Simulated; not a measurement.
The reference is TiO₂ in the rutile structure (space group P4_2/mnm, No. 136; a = 4.5912 Å, c = 2.9391 Å).

The change: cell and atoms relaxed at a pressure of 3 GPa.

Levels (PAW): PBEsol (420 eV, scalar-relativistic without spin-orbit coupling); r2SCAN (500 eV, no spin-orbit coupling); HSE06 (420 eV, scalar-relativistic without spin-orbit coupling).

At the geometry relaxed with PBEsol, these levels gave the following band gaps, in shuffled order: (a) 2.25 eV, (b) 3.42 eV, (c) 1.88 eV.

Task: Match each gap to its level.

Result: (a) r2SCAN; (b) HSE06; (c) PBEsol.

Single points use the geometry relaxed with PBEsol. Load acts through the strain it causes; cell and atoms are relaxed under it. No phonon test of stability was made. The final runs are not spin-polarised.
